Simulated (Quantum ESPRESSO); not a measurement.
**A short convergence ladder for CsPbI₃ (P4mm, 5 atoms in the cell)**

```yaml
crystal:
  lattice:
    - [6.25855, 0.00000, 0.00000]
    - [0.00000, 6.25855, 0.00000]
    - [0.00000, 0.00000, 6.25855]
  atoms:
    - { symbol: Cs, position: [0.00000, 0.00000, 0.00799] }
    - { symbol: Pb, position: [0.50000, 0.50000, 0.50000] }
    - { symbol: I, position: [0.50000, 0.00000, 0.50000] }
    - { symbol: I, position: [0.00000, 0.50000, 0.50000] }
    - { symbol: I, position: [0.50000, 0.50000, 0.00000] }
```

Base method: PBE, PseudoDojo standard norm-conserving (PBE) pseudopotentials (plane waves; Quantum ESPRESSO).

Base settings: ecutwfc = 70 Ry; occupations = smearing; smearing = fd; degauss = 0.000734986 Ry; potentials = {Cs: Cs.upf, Pb: Pb.upf, I: I.upf}; K_POINTS = automatic 2 2 2 0 0 0; conv_thr = 1e-10 Ry.

The count of work is k-points × plane waves × bands × iterations; it is no time. 

**The plane-wave cutoff**

The mesh stays at the base's, so the ladder's end is converged at best in this setting alone.

Only quantities that move along the ladder and can be compared are tabulated; the gap is left out on so coarse a mesh.

```csv
ecutwfc,free energy less the last step's (meV/atom),pressure (GPa),largest difference of a force vector from the last step's (eV/Å),count of work / last
24 Ry,4759.20,-49.69,0.018,0.080
28 Ry,1949.61,-25.63,0.004,0.10
32 Ry,719.72,-10.61,0.004,0.12
38 Ry,151.02,-0.84,0.000,0.16
70 Ry,0.54,2.31,0.000,0.44
122 Ry,0.00,2.31,0.000,1.0
```

Coarsest ecutwfc that holds the pressure within 0.5 GPa of the last step, with all finer ones: 70 Ry, at 0.44 of the last step's count of work; the step before is off by 3.2 GPa.

Coarsest ecutwfc that holds the free energy within 5 meV/atom of the last step, with all finer ones: 70 Ry, at 0.44 of the last step's count of work; the step before is off by 150 meV/atom.

Coarsest ecutwfc that holds the forces within 0.01 eV/Å of the last step, with all finer ones: 28 Ry, at 0.10 of the last step's count of work; the step before is off by 0.018 eV/Å. The largest force at the last step is itself only 0.005 eV/Å, as the cell is nearly symmetric, so this test is weak and doesn't show that 28 Ry suffices for forces in more distorted cells.

At the lowest cutoff the pressure lies 52.0 GPa under the last step's, the usual sign of Pulay stress in an incomplete plane-wave basis.

On the base run: the starting cell has typed, rounded lattice constants, without a prior relaxation at this level. Its lattice was rescaled by up to half a per cent. One atom was moved a little off its site on purpose.
